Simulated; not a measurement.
A working input for a (100) slab of CoSn (cut from a parent of space group no. 191; 18 atoms in the cell) (DFT, LDA (PW92), plane waves, PAW files made with PBE):

Input:
```yaml
crystal:
  lattice:
    - [4.274692, 0.000000, 0.000000]
    - [0.000000, 5.355158, 0.000000]
    - [0.000000, 0.000000, 24.872400]
  atoms:
    - { symbol: Co, position_ang: [0.000000, 1.891104, 8.271590] }
    - { symbol: Co, position_ang: [0.000000, 0.552315, 5.999994] }
    - { symbol: Co, position_ang: [0.000000, 3.229894, 5.999994] }
    - { symbol: Co, position_ang: [0.000000, 4.568683, 12.814808] }
    - { symbol: Co, position_ang: [0.000000, 3.229894, 10.543211] }
    - { symbol: Co, position_ang: [0.000000, 0.552315, 10.543211] }
    - { symbol: Co, position_ang: [0.000000, 1.891104, 17.358000] }
    - { symbol: Co, position_ang: [0.000000, 0.552315, 15.086404] }
    - { symbol: Co, position_ang: [0.000000, 3.229894, 15.086404] }
    - { symbol: Sn, position_ang: [2.137346, 1.891104, 6.757209] }
    - { symbol: Sn, position_ang: [2.137346, 1.891104, 9.785996] }
    - { symbol: Sn, position_ang: [0.000000, 4.568683, 8.271590] }
    - { symbol: Sn, position_ang: [2.137346, 4.568683, 11.300402] }
    - { symbol: Sn, position_ang: [2.137346, 4.568683, 14.329189] }
    - { symbol: Sn, position_ang: [0.000000, 1.891104, 12.814808] }
    - { symbol: Sn, position_ang: [2.137346, 1.891104, 15.843594] }
    - { symbol: Sn, position_ang: [2.137346, 1.891104, 18.872406] }
    - { symbol: Sn, position_ang: [0.000000, 4.568683, 17.358000] }
basis:
  ecutwfc: 420.0 eV
kpoints:
  mp_grid: { grid: [5, 4, 1] }
hamiltonian:
  xc: lda
  pseudopotentials: { paw: { folder: ./paw }, kind: paw }
scf:
  occupations: { method: cold, width: 0.136 eV }
output:
  forces: true
  eigenvalues: true
  stress: true
```

The run converged in 19 iterations: free energy E − TS (on the zero of these files) -98476.8219 eV; Fermi level (on the code's own zero) 5.76 eV; pressure averaged over the cell with its vacuum -7.08 GPa; largest force (vector length) 1.700 eV/Å. Each of these slips is then made, one at a time:

(1)
```diff
+efield:
+  axis: 1
+  dipole_correction: true
-  stress: true
```

(2)
```diff
-  atoms:
+ atoms:
-  pseudopotentials: { paw: { folder: ./paw }, kind: paw }
+  pseudopotentials: { kind: paw }
```

(3)
fractional positions typed under position_ang

**Question.** What happens in each case?

**Answer.** 
(1) A dipole correction along a periodic direction. The run converged in 18 iterations without an error; against the sound input the free energy goes up by 11.5 meV/atom and the largest force goes from 1.700 to 1.886 eV/Å.

(2) Broken indentation. The program stopped before any SCF iteration.
```
Error: YAML parse error: error: line 2 column 3: crystal: missing field `atoms` (a structure is typed as `lattice` and `atoms`, a molecule's as `atoms` in Å alone, or read from a run's directory, `checkpoint`)
 --> <input>:2:3
  |
1 | crystal:
2 |   lattice:
  |   ^ crystal: missing field `atoms` (a structure is typed as `lattice` and `atoms`, a mo [...]
```

(3) Fractional and Cartesian coordinates mixed up. The program stopped before any SCF iteration.
```
SCF: the overlap matrix is not positive definite, so this SCF or pass stopped before solving anything: energies and bands computed with it would not be physical. With PAW pseudopotential files every eigenvalue of that matrix must be above 0; at 11 of 11 k-points the lowest is not, and the worst, at k-point 2 (counted from zero), is -8.4e-1 (as comp [...]
```

The starting cell comes from a database of computed structures (which also holds hypothetical and non-ambient phases and stackings), without a prior relaxation at this level. The slab is cut from that crystal, and its faces are unrelaxed. Its lattice was rescaled in the plane by a random factor within 2.5 % of one. Spin polarisation is off. In the base run, forces exceed 1 eV/Å.

Left out of this page: 4 runs of the series outside the window shown, repeating another row's setting, or not comparable.
